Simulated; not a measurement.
Starting structure for a slab of composition Al8(O3F2)3 (23 atoms a cell, 8.7 Å from the lowest to the highest atom), a constructed model, named by its composition alone, at the in-plane lattice given.

```yaml
crystal:
  lattice:
    - [4.80503, 0.00000, 0.00000]
    - [-2.40251, 4.16128, 0.00000]
    - [0.00000, 0.00000, 28.00000]
  atoms:
    - { symbol: Al, position: [0.33333, 0.66667, 0.31596] }
    - { symbol: Al, position: [0.66667, 0.33333, 0.39403] }
    - { symbol: Al, position: [0.33333, 0.66667, 0.41161] }
    - { symbol: Al, position: [0.00000, 0.00000, 0.33354] }
    - { symbol: Al, position: [0.00000, 0.00000, 0.47211] }
    - { symbol: Al, position: [0.33333, 0.66667, 0.55018] }
    - { symbol: Al, position: [0.00000, 0.00000, 0.56776] }
    - { symbol: Al, position: [0.66667, 0.33333, 0.48969] }
    - { symbol: F, position: [0.69386, 0.00000, 0.28571] }
    - { symbol: F, position: [0.00000, 0.69386, 0.28571] }
    - { symbol: F, position: [0.30614, 0.30614, 0.28571] }
    - { symbol: O, position: [0.36053, 0.33333, 0.44186] }
    - { symbol: O, position: [0.63947, 0.66667, 0.36379] }
    - { symbol: O, position: [0.66667, 0.02719, 0.44186] }
    - { symbol: O, position: [0.33333, 0.97281, 0.36379] }
    - { symbol: O, position: [0.97281, 0.63947, 0.44186] }
    - { symbol: O, position: [0.02719, 0.36053, 0.36379] }
    - { symbol: F, position: [0.02719, 0.66667, 0.59801] }
    - { symbol: O, position: [0.30614, 0.00000, 0.51993] }
    - { symbol: F, position: [0.33333, 0.36053, 0.59801] }
    - { symbol: O, position: [0.00000, 0.30614, 0.51993] }
    - { symbol: F, position: [0.63947, 0.97281, 0.59801] }
    - { symbol: O, position: [0.69386, 0.69386, 0.51993] }
```

Method: PBE (plane waves to 420 eV, PAW).

Set-up: 23 atoms; mesh 6x6x1; 0.025 eV smearing; dipole correction on; all atoms relaxed; held to the start's symmetry, so lower structures may exist; no spin, no spin-orbit, no U.

Question: Which atoms move most when this structure relaxes, how far, and what energy is gained?

Answer: the energy falls by 1.11 eV. Moves over a fifth of the largest (Å, atoms counted from 1):

```json
[
 {"atom": "F9", "Δx": "0.02", "Δy": "-0.16", "Δz": "0.08"},
 {"atom": "F10", "Δx": "0.12", "Δy": "0.10", "Δz": "0.08"},
 {"atom": "F11", "Δx": "-0.15", "Δy": "0.06", "Δz": "0.08"},
 {"atom": "F18", "Δx": "0.02", "Δy": "0.16", "Δz": "-0.08"},
 {"atom": "F20", "Δx": "-0.15", "Δy": "-0.06", "Δz": "-0.08"},
 {"atom": "F22", "Δx": "0.12", "Δy": "-0.10", "Δz": "-0.08"},
 {"atom": "Al4", "Δx": "0.00", "Δy": "0.00", "Δz": "-0.09"},
 {"atom": "Al6", "Δx": "0.00", "Δy": "0.00", "Δz": "0.09"},
 {"atom": "Al1", "Δx": "0.00", "Δy": "0.00", "Δz": "0.08"},
 {"atom": "Al7", "Δx": "0.00", "Δy": "0.00", "Δz": "-0.08"}
]
```

Path of the relaxation:

| step | E − E_final (eV) | largest force component (eV/Å) |
|---|---|---|
| 1 | 1.115 | 2.113 |
| 2 | 0.429 | 1.507 |
| 3 | 0.035 | 0.391 |
| 4 | 0.017 | 0.295 |
| 5 | 0.010 | 0.353 |
| 6 | 0.001 | 0.067 |
| 7 | 0.000 | 0.009 |
